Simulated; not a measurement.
# Au adatom started on top of S (monolayer 1H WS2 host)

The numbers are results of PBE, PAW (plane waves to 420 eV), not measurements. Cell and caveats: 48-site cell; 3×3×1 Γ-centred k-points; start: bound to S, open side; no spin–orbit coupling; energies good to tenths of an eV; relaxed from one start, so a lower configuration may exist.

Neighbours after relaxation, in Å: of the Au atom: S 2.37.

The name describes the start; the neighbours show where the atoms ended.

```tsv
charge	moment (μB)	largest move off a lattice site (Å)
0	1.0	0.01
```
